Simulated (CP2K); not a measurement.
A self-consistent single point of NaBr (Fm-3m, 2 atoms in the cell) with CP2K.

Method of the run: LDA (Pade form), GPW, DZVP-MOLOPT-SR-GTH basis, GTH-PADE potentials (GTH_POTENTIALS) (CP2K 2026.2).

```xyz
2
Lattice="4.1924 0.0000 0.0000 2.0962 3.6308 0.0000 2.0962 1.2103 3.4231" Properties=species:S:1:pos:R:3 pbc="T T T"
Na     0.0000     0.0000     0.0000
Br     4.1924     2.4205     1.7116
```

Reference input (self-consistent single point, DFT PBE, GPW, DZVP-MOLOPT-SR-GTH basis, GTH-PBE potentials (GTH_POTENTIALS)): CUTOFF = 950 Ry; REL_CUTOFF = 40 Ry; SMEAR/METHOD = FERMI_DIRAC; ELECTRONIC_TEMPERATURE = 116.05 K; KPOINTS/SCHEME = MONKHORST-PACK 5 5 5; XC_FUNCTIONAL = PBE; Na/BASIS_SET = DZVP-MOLOPT-SR-GTH; Na/POTENTIAL = GTH-PBE-q9; Br/BASIS_SET = DZVP-MOLOPT-SR-GTH; Br/POTENTIAL = GTH-PBE-q7; METHOD = GPW; EPS_DEFAULT = 1e-10. This run's input differs from it in these lines:

```diff
@@ -43,3 +43,3 @@
     &XC
-      &XC_FUNCTIONAL PBE
+      &XC_FUNCTIONAL PADE
       &END XC_FUNCTIONAL
@@ -75,3 +75,3 @@
       BASIS_SET DZVP-MOLOPT-SR-GTH
-      POTENTIAL GTH-PBE-q9
+      POTENTIAL GTH-PADE-q9
     &END KIND
@@ -79,3 +79,3 @@
       BASIS_SET DZVP-MOLOPT-SR-GTH
-      POTENTIAL GTH-PBE-q7
+      POTENTIAL GTH-PADE-q7
     &END KIND
```

Output, abridged:

```
 SCF WAVEFUNCTION OPTIMIZATION

  Step     Update method      Time    Convergence         Total energy    Change
     1 NoMix/Diag. 0.40E+00      -     0.95719496       -61.3132283381 -6.13E+01
     2 Broy./Diag. 0.40E+00      -     0.02704444       -61.0295247275  2.84E-01
     3 Broy./Diag. 0.40E+00      -     0.04666919       -61.2574032090 -2.28E-01
     4 Broy./Diag. 0.40E+00      -     0.00509398       -61.3277395543 -7.03E-02
     5 Broy./Diag. 0.40E+00      -     0.00056312       -61.3067526199  2.10E-02
     6 Broy./Diag. 0.40E+00      -     0.00018093       -61.3079694480 -1.22E-03
   [... 2 lines left out ...]
     9 Broy./Diag. 0.40E+00      -     0.00001513       -61.3065018399 -2.64E-05
    10 Broy./Diag. 0.40E+00      -     0.00000106       -61.3065425221 -4.07E-05
    11 Broy./Diag. 0.40E+00      -     0.00000043       -61.3065380833  4.44E-06
    12 Broy./Diag. 0.40E+00      -     5.1647E-09       -61.3065370313  1.05E-06
  *** SCF run converged in    12 steps ***

  Overlap energy of the core charge distribution:               0.00000000000000
  Self energy of the core charge distribution:               -154.58794589208523
  Core Hamiltonian energy:                                     40.27648055435372
  Hartree energy:                                              62.60522637902110
  Exchange-correlation energy:                                 -9.60029807254532
  Electronic entropic energy:                                  -0.00000000000000
  Fermi energy:                                                 0.02901129889300

  Total energy:                                               -61.30653703125572
  Total energy (extrapolated to T->0):                        -61.30653703125572

                     Mulliken Population Analysis

   [... lines left out ...]

 STRESS| Analytical stress tensor [bar]
 STRESS|                        x                   y                   z
 STRESS|      x       -1.26819278172E+04   1.04162839089E+02   7.36541587146E+01
 STRESS|      y        1.04162839089E+02  -1.28022522302E+04   4.24942898870E+01
 STRESS|      z        7.36541587146E+01   4.24942898870E+01  -1.28322749463E+04
 STRESS| 1/3 Trace                                            -1.27721516646E+04
```

The run converged in 12 iterations. Against the reference run the pressure goes from 1.45 to -1.28 GPa and the gap on the mesh goes from 4.223 to 3.895 eV.

The starting cell comes from a database of computed structures (which also holds hypothetical and non-ambient phases and stackings), without a prior relaxation at this level. Its lattice was rescaled by a random factor within 2.5 % of one. Values carry the incompleteness of an atom-centred basis.
